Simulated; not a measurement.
The parent structure is PtS2 in the CdI2 type structure (space group P-3m1, No. 164; a = 3.5836 Å, c = 4.6568 Å; layered, stacked along the Cartesian z axis). Axes: x lies along a and z along c of the hexagonal cell.

Computed with PBE-D3(BJ) (plane waves to 420 eV, PAW, spin-orbit coupling left out).

Before the change:

| Quantity | Value |
|---|---|
| Band gap | zero |
| Gap character | absent |

One thing is altered: uniaxial strain ε_zz = +2.50 %, all other strain components held at zero; the atoms relax in the strained cell.

Problem. What does the calculation give for the energy relative to the base, band gap and gap character after the change?

Solution. The energy goes up by 1.2 meV/atom; the band gap goes from zero to 0.20 eV; the gap character changes from absent to indirect, Γ → H–A (53 % along).

With Pt present, leaving out spin-orbit coupling can change the band edges. Stability against distortions was not tested. The final runs are not spin-polarised. The parent cell is relaxed with PBE-D3(BJ), which draws the layers of PtS2 much closer together than measured; the zero gap belongs to this contracted cell and can be the functional's error rather than a property of the material.

The program is an electronic-structure code.
